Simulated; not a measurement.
The reference is Na$_{2}$Te in the anti-fluorite structure (space group Fm-3m, No. 225; a = 7.2460 Å). Axes: x, y, z lie along the cube axes.

Calculations: PBEsol, PAW, 420 eV (no spin-orbit coupling).

Now apply this change: the cell is scaled by 1.0250 in all directions, atoms relaxed at fixed cell.

### Question
Predict the stress tensor and what it implies for the stiffness.

### Answer
Stress of the strained cell less that of the base (GPa, compression positive):
```
  -1.28    0.00    0.00
   0.00   -1.28    0.00
   0.00    0.00   -1.28
```

Then B = −ΔP/(ΔV/V₀) with ΔV/V₀ = 0.0769 gives secant stiffness values (nonlinear terms included at this strain): B ≈ 17 GPa.

As a check, the harmonic strain energy −½ V₀ Δσ:ε is 9.5 meV/atom; the computed energy rise is 10 meV/atom.

Stability against distortions was not tested.
